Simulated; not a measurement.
Start from InHO2 (space group Pmn2_1, No. 31; a = 3.292 Å, b = 4.563 Å, c = 5.294 Å).

Now apply this change: cell and atoms relaxed at a pressure of 5 GPa.

Levels (PAW): PBEsol (420 eV, spin-orbit coupling left out); PBEsol+SOC (420 eV, with spin-orbit coupling).

The geometry is relaxed with PBEsol.

| Property | Result |
|---|---|
| PBEsol valence-band top at Γ | 0.00, -0.05, -0.05 eV |
| PBEsol gap character | direct at Γ |
| PBEsol band gap | 2.18 eV |

Question: How does going to PBEsol+SOC change the valence-band top at Γ, gap character and band gap?

Answer: The valence-band top at Γ (three highest Kramers pairs, from the VBM) goes from 0.00, -0.05, -0.05 eV to 0.00, -0.04, -0.06 eV; the gap character remains direct at Γ; the band gap stays 2.18 eV.

Single points use the geometry relaxed with PBEsol. The spin-orbit shifts are approximate. Load acts through the strain it causes; cell and atoms are relaxed under it. Whether these cells are dynamically stable was not tested. Competing high-pressure phases were not computed.
